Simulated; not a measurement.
Start from NaCl in the rock salt structure (space group Fm-3m, No. 225; a = 5.6077 Å).

Modification: full substitution Na → Rb; the structure is relaxed again.

Levels (PAW): r2SCAN (500 eV, no spin-orbit coupling); HSE06 (420 eV, spin-orbit coupling left out).

The geometry is relaxed with r2SCAN.

| Item | Value |
|---|---|
| r2SCAN band gap | 5.55 eV |

With HSE06 at the same geometry, the band gap goes up by 0.69 eV to 6.24 eV.

Single points use the geometry relaxed with r2SCAN. Whether these cells are dynamically stable was not tested.
